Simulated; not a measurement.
**PBE against r2SCAN: ZnInGaO4, biaxial strain +4.09 %, plane normal [001], relaxed out of plane**

The reference is an ordered model of ZnInGaO4 (space group R3m, No. 160), with Ga and Zn in separate layers. In the real crystal Ga and Zn are mixed on one site.

```yaml
crystal:
  lattice:
    - [1.67799, 0.96879, 8.70467]
    - [-1.67799, 0.96879, 8.70467]
    - [0.00000, -1.93758, 8.70467]
  atoms:
    - { symbol: In, position: [0.99692, 0.99692, 0.99692] }
    - { symbol: Ga, position: [0.21295, 0.21295, 0.21295] }
    - { symbol: Zn, position: [0.78119, 0.78119, 0.78119] }
    - { symbol: O, position: [0.13648, 0.13648, 0.13648] }
    - { symbol: O, position: [0.87897, 0.87897, 0.87897] }
    - { symbol: O, position: [0.28877, 0.28877, 0.28877] }
    - { symbol: O, position: [0.70472, 0.70472, 0.70472] }
```

Cartesian axes are those of the cell as printed.

(Cell as relaxed with PBE.)

Levels (PAW, earlier PAW set): PBE (420 eV, no SOC); r2SCAN (500 eV, scalar-relativistic without spin-orbit coupling).

Each level relaxes its own structure.

```csv
base,PBE,r2SCAN
volume per atom,12.13 Å³,11.65 Å³
lattice parameter a,3.356 Å,3.311 Å
band gap,1.11 eV,1.77 eV
```

Perturbation: biaxial strain +4.09 %, plane normal [001], relaxed out of plane (Cartesian); in-plane vectors clamped, the third vector and the atoms free.

```csv
quantity,PBE,r2SCAN
volume per atom,12.62 Å³,…
electron mass,0.17 mₑ (at Γ),…
band gap,0.84 eV,…
mean in-plane stress (compression positive),-8.0 GPa,…
shift of the gap caused by the change,-0.27 eV,…
```

Question: Predict the r2SCAN column.

Answer: 
- volume per atom, r2SCAN: 12.11 Å³
- electron mass, r2SCAN: 0.21 mₑ (at Γ)
- band gap, r2SCAN: 1.55 eV
- mean in-plane stress (compression positive), r2SCAN: -9.3 GPa
- shift of the gap caused by the change, r2SCAN: -0.22 eV

PBE's volume per atom lies 0.51 Å³ above r2SCAN's (4.2 %); PBE's band gap lies 0.704 eV below r2SCAN's; PBE's in-plane stress lies 1.3 GPa above r2SCAN's; PBE's shift of the gap caused by the change lies 0.05 eV below r2SCAN's. Neither level is exact; r2SCAN is the comparison here, not a measurement.

Effective masses come from finite differences of ±0.01 Å⁻¹. Stability against distortions was not tested.
